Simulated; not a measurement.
Base system: CuI in the wurtzite structure (space group P6_3mc, No. 186).

```yaml
crystal:
  lattice:
    - [4.18699, 0.00000, 0.00000]
    - [-2.09349, 3.62604, 0.00000]
    - [0.00000, 0.00000, 6.89779]
  atoms:
    - { symbol: Cu, position: [0.66667, 0.33333, 0.87373] }
    - { symbol: Cu, position: [0.33333, 0.66667, 0.37373] }
    - { symbol: I, position: [0.66667, 0.33333, 0.50127] }
    - { symbol: I, position: [0.33333, 0.66667, 0.00127] }
```

The values are results of Kohn–Sham DFT with the PBEsol functional, run with PAW and 420 eV plane waves, no spin-orbit coupling, not measurements.

Carriers are added at fixed cell with a uniform background; the Fermi–Dirac width is that of 300 K.

One change was made to it. Results:

The Fermi level relative to the doped band's edge (positive inside the band; to 0.05 eV) amounts to +1.25 eV; the gap between the host's bands shrinks by 0.07 eV (1.22 eV → 1.15 eV); the gap character remains direct at Γ.

Q: Name the change that was made.
A) electrons 5.0×10^21 cm⁻³
B) holes 3.0×10^21 cm⁻³
C) electrons 3.0×10^21 cm⁻³

A: C, electrons 3.0×10^21 cm⁻³. For comparison, the gap between the host's bands in the other runs: holes 3.0×10^21 cm⁻³ gives 1.40 eV; electrons 5.0×10^21 cm⁻³ gives 1.11 eV.

Carriers are added with a uniform compensating background; total energy and stress of such cells depend on the potential's zero and are not compared; many-body gap narrowing is missing at this level. With I present, leaving out spin-orbit coupling can change the band edges. No phonon test of stability was made. The final runs are not spin-polarised. This is not the structure that CuI has at room temperature and ambient pressure.
